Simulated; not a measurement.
**SiF4 (I-43m, No. 217, 5 atoms in the cell): properties by level of theory**

| level (code) | equilibrium lattice constant a (Å) | cohesive energy (eV/atom) | band gap (eV) |
|---|---|---|---|
| PBEsol | 5.658 | 5.25 | 7.96 |
| RPBE | 6.134 | 4.74 | 7.76 |
| r²SCAN-D4 | 5.285 | 5.06 | 8.90 |

Computed values are for a static lattice.  RPBE, r²SCAN-D4: the relaxation could not lower the start's symmetry, so the cell can be a saddle point above a distorted one. Band gaps are at the level's own equilibrium cell, but PBEsol's is at the measured cell. Cutoffs differ between the levels. The program's density-functional and Hartree–Fock values are scalar-relativistic unless marked +SOC, with PAW data made under PBE.

Caveats: the relaxation could not lower the start's symmetry, so the cell can be a saddle point above a distorted one (PBEsol, RPBE, r²SCAN-D4). The program's density-functional and Hartree–Fock values are scalar-relativistic unless marked +SOC, with PAW data made under PBE.

Free atoms are spin-polarised, in the lowest state found; at levels without +SOC their spin–orbit coupling is left out.

Computed values are for the static lattice.

The program is a code for electronic structure.
